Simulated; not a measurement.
A 64-atom cell of Ga on the Ge site + Ga on the Ge site in germanium, charge 0, off equilibrium (a step of a relaxation). The numbers are results of PBE, PAW (plane waves to 420 eV), not measurements. 2×2×2 shifted k-points, no spin polarisation. The relaxation began from host sites, with small random moves.

```
64
Lattice="11.520 0.000 0.000 0.000 11.520 0.000 0.000 0.000 11.520" Properties=species:S:1:pos:R:3 pbc="T T T"
Ga    -0.004     0.035    -0.049
Ge    -0.004     2.830     2.848
Ga     1.471     1.491     1.431
Ge     1.433     4.319     4.314
Ge     2.841     0.006     2.925
Ge     2.878     2.846     0.049
Ge     4.317     1.445     4.327
Ge     4.326     4.327     1.442
Ge     0.001    -0.009     5.760
Ge    -0.004     2.888     8.642
Ge     1.445     1.441     7.193
Ge     1.448     4.321    10.077
Ge     2.879     0.001     8.649
Ge     2.884     2.879     5.768
Ge     4.317     1.448    10.081
Ge     4.327     4.314     7.199
Ge     0.002     5.769     0.002
Ge     0.002     8.639     2.889
Ge     1.440     7.199     1.449
Ge     1.444    10.086     4.315
Ge     2.887     5.764     2.885
Ge     2.874     8.635     0.005
Ge     4.324     7.202     4.312
Ge     4.312    10.083     1.440
Ge    -0.005     5.767     5.761
Ge    -0.006     8.639     8.633
Ge     1.432     7.197     7.197
Ge     1.462    10.124    10.114
Ge     2.884     5.755     8.634
Ge     2.886     8.642     5.767
Ge     4.329     7.201    10.082
Ge     4.313    10.075     7.200
Ge     5.756     0.006    -0.005
Ge     5.752     2.881     2.883
Ge     7.194     1.447     1.440
Ge     7.198     4.317     4.328
Ge     8.646     0.005     2.885
Ge     8.641     2.889     0.000
Ge    10.084     1.447     4.325
Ge    10.088     4.321     1.435
Ge     5.757    -0.008     5.764
Ge     5.763     2.876     8.632
Ge     7.194     1.435     7.205
Ge     7.209     4.319    10.082
Ge     8.643    -0.006     8.646
Ge     8.633     2.881     5.754
Ge    10.098     1.480    10.039
Ge    10.076     4.328     7.199
Ge     5.760     5.764     0.008
Ge     5.760     8.633     2.886
Ge     7.207     7.203     1.435
Ge     7.199    10.073     4.314
Ge     8.644     5.766     2.875
Ge     8.631     8.639    -0.001
Ge    10.071     7.201     4.320
Ge    10.030    10.111     1.429
Ge     5.757     5.758     5.768
Ge     5.767     8.635     8.637
Ge     7.207     7.197     7.205
Ge     7.204    10.073    10.084
Ge     8.635     5.756     8.634
Ge     8.631     8.639     5.759
Ge    10.087     7.200    10.074
Ge    10.073    10.074     7.199
```

Which atoms (counted from 1) feel the largest forces, and how much energy is released by the end of this relaxation?


```tsv
atom	Fx	Fy	Fz	size (eV/Å)
Ge56	0.80	0.11	-0.12	0.82
Ge5	0.14	0.06	-0.64	0.66
Ge6	0.06	0.31	-0.55	0.63
Ga3	-0.06	-0.44	0.36	0.57
Ga1	-0.35	-0.28	0.27	0.52
```
Relaxation lowers the energy by 0.16 eV.
